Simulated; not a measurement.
Na interstitial in diamond: one set of geometries, relaxed with PBE, evaluated (PAW, plane waves to 420 eV, 500 eV under r2SCAN) with PBE, r2SCAN.

Cell and caveats: 64-site cell; 2×2×2 shifted k-points; start: void with 4C nearest; charged states image-corrected; energies good to tenths of an eV; relaxed from one start, so a lower configuration may exist.

```
quantity                                        PBE  r2SCAN
--------------------------------------------  -----  ------
host gap (eV)                                  4.13       ?
ε(+1/0) above the VBM (eV)                     3.28       ?
neutral formation energy against bcc Na (eV)  18.61       ?
largest moment on one atom at charge 0 (μB)    0.17       ?
```

Question: Given the lower rungs, what does r2SCAN give?

Answer: 
- host gap (eV), r2SCAN: 4.34
- ε(+1/0) above the VBM (eV), r2SCAN: 3.36
- neutral formation energy against bcc Na (eV), r2SCAN: 18.47
- largest moment on one atom at charge 0 (μB), r2SCAN: 0.20

The program is a quantum-chemistry and plane-wave code.
